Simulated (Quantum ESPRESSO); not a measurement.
**How a calculation on YOF (R-3m, 6 atoms in the cell) responds to its settings**

```yaml
crystal:
  lattice:
    - [1.91418, 1.10515, 6.35078]
    - [-1.91418, 1.10515, 6.35078]
    - [0.00000, -2.21030, 6.35078]
  atoms:
    - { symbol: Y, position: [0.74157, 0.74157, 0.74157] }
    - { symbol: Y, position: [0.25843, 0.25843, 0.25843] }
    - { symbol: O, position: [0.62117, 0.62117, 0.62117] }
    - { symbol: O, position: [0.37883, 0.37883, 0.37883] }
    - { symbol: F, position: [0.13052, 0.13052, 0.13052] }
    - { symbol: F, position: [0.86948, 0.86948, 0.86948] }
```

Base run A: Quantum ESPRESSO with PBEsol, GBRV 1.5 ultrasoft (PBESOL) pseudopotentials, self-consistent single point.

Its settings: ecutwfc = 40 Ry; ecutrho = 320 Ry; occupations = smearing; smearing = fermi-dirac; degauss = 0.000734986 Ry; potentials = {Y: y_pbesol_v1.4.uspp.F.UPF, O: o_pbesol_v1.2.uspp.F.UPF, F: f_pbesol_v1.4.uspp.F.UPF}; K_POINTS = automatic 8 8 8 0 0 0; conv_thr = 1e-10 Ry.

The starting cell comes from a database of computed structures (which also holds hypothetical and non-ambient phases and stackings), without a prior relaxation at this level. Its lattice was rescaled by a random factor within 2.5 % of one. In the base run, with a pressure of about -6 GPa the cell is away from its equilibrium volume at this level. Another mesh or the band path of this cell gives a smaller gap, so this value is not converged in the mesh.

ΔF is the free energy per atom less that of run A. 

Run A gave: pressure (GPa) -6.00; largest force (eV/Å) 0.243; gap on the mesh (eV) 4.978; k-points 65.

Runs:
- B: K_POINTS = automatic 6 6 6 1 1 1
- C: K_POINTS = automatic 7 7 7 1 1 1
- D: K_POINTS = automatic 8 8 8 1 1 1
- E: K_POINTS = automatic 9 9 9 1 1 1
- F: K_POINTS = automatic 8 8 8 0 0 1

**Question.** What does run F change against A?

**Answer.** The free energy hardly moves (within 1 meV/atom), the pressure stays at -6.00 GPa, the largest force stays at 0.243 eV/Å and the gap on the mesh goes from 4.978 to 4.909 eV.

**Question.** What does run B change against A?

**Answer.** The free energy hardly moves (within 1 meV/atom), the pressure stays at -6.00 GPa, the largest force stays at 0.243 eV/Å and the gap on the mesh goes from 4.978 to 4.889 eV.

**Question.** What does run E change against A?

**Answer.** The free energy stays essentially unchanged (within 1 meV/atom), the pressure stays at -6.00 GPa, the largest force stays at 0.243 eV/Å and the gap on the mesh goes from 4.978 to 4.888 eV.

```tsv
run	ΔF (meV/atom)	pressure (GPa)	largest force (eV/Å)	gap on the mesh (eV)	k-points
A	0.00	-6.00	0.243	4.978	65
B	0.00	-6.00	0.243	4.889	28
C	0.01	-6.00	0.243	5.019	44
D	0.00	-6.00	0.243	4.980	60
E	0.00	-6.00	0.243	4.888	85
F	0.00	-6.00	0.243	4.909	144
```
